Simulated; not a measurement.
This concerns the surface energy of the Al(111) slab with one La added on each face and one Al of each outer layer lifted outward, the mean of its two faces, with the listed reservoirs for the atoms in excess. Reaction: 2 La (P6₃/mmc) + 28 Al (fcc) → cell A.

Cell A: a slab of Al (fcc, Fm-3m) cut along (111), 30 atoms, hexagonal cell of 5.71 Å (28.3 Å²), symmetry P-3m1, 18.9 Å thick under 17 Å of vacuum, in-plane vectors held at the crystal's; planes from bottom to top: La | Al | Al3 | Al4 × 5 | Al3 | Al | La; no Al is missing, but one Al of each outer layer is lifted straight out of its site; added, foreign or displaced atoms, above the top plane and below the bottom plane: two times Al bound to 6 Al at 3.04 Å; two times La bound to 3 Al at 3.02 Å; spin state with PBE: run without spin, k-point mesh 9×9×1.
```xyz
30
Lattice="5.7150 0.0000 0.0000 2.8575 4.9493 0.0000 0.0000 0.0000 35.4238" Properties=species:S:1:pos:R:3 pbc="T T T"
Al     0.0171     0.0099    10.7782
Al     1.4287     0.8249    13.0483
Al     5.7194     1.6472    15.3885
Al     0.0000     0.0000    17.7119
Al     1.4287     0.8249    20.0712
Al     5.6868     1.6661    22.3700
Al    -0.0171    -0.0099    24.6456
Al     1.4287     2.4550    10.7782
Al     2.8857     3.2833    13.0537
Al     7.1437     4.1244    15.3526
Al     1.4287     2.4747    17.7119
Al     2.8531     3.3021    20.0352
Al     7.1437     4.1244    22.3755
Al     1.4287     2.4944    24.6456
Al     2.8404     0.0099    10.7782
Al     4.2862     0.8575    13.0537
Al     2.8531     1.6472    15.3885
Al     2.8575     0.0000    17.7119
Al     4.2862     0.8198    20.0352
Al     2.8857     1.6661    22.3700
Al     2.8746    -0.0099    24.6456
Al     4.2862     2.4747     9.7459
Al     5.6868     3.2833    13.0537
Al     4.2862     4.1295    15.3885
Al     4.2862     2.4747    17.7119
Al     5.7194     3.3021    20.0352
Al     4.2862     4.0918    22.3700
Al     4.2862     2.4747    25.6779
La     1.4287     0.8249    27.1606
La     7.1437     4.1244     8.2631
```

Reference: La (P6₃/mmc), 4 atoms in the cell, k-point mesh 18×18×6 on the run's own vectors. Conventional cell: a = b = 3.769 Å, c = 12.113 Å, α = β = 90.00°, γ = 120.00°.

Reference: Al (fcc, Fm-3m), 4 atoms in the cell, a perfect crystal on lattice vectors that match the other cells', k-point mesh 9×9×20 on the run's own vectors.

Plane-wave PAW calculations with the program, its default PAW set, cutoff 420 eV, 500 eV for r2SCAN. The structures are at rest with PBE, within the held lattices; other levels are single points on them. Neutral cells; Fermi-Dirac smearing of at most 0.10 eV in the solids, energies taken to zero width. The lattices are those relaxed with PBE, so at other levels the solids can be strained, which adds to the spread. Larger cells are relaxed from a start prepared with the learned potential CHGNet till forces fall under 0.03 eV/Å, which some starts already meet. A dispersion term (D3(BJ), or D4 for r2SCAN) was computed beside these levels and is taken off wherever the name lacks it. Static lattices, no vibrational contributions. Cells are local rest points, mostly with their start's symmetry. Spin-orbit coupling is left out. Values are for these cell sizes. Cell A has symmetry P-3m1 and got no random move, so less symmetric positions, which may lie lower, weren't tried.

Q: What value does PBE give?

A: 0.88 J/m², for 2 La (P6₃/mmc) + 28 Al (fcc) → cell A.

Q: How does the value move with the functional?

A: 
| Method | value (J/m²) | less PBE |
|---|---|---|
| r2SCAN | 0.96 | 0.08 |

The levels span 0.08 J/m², from PBE (0.88) to r2SCAN (0.96).
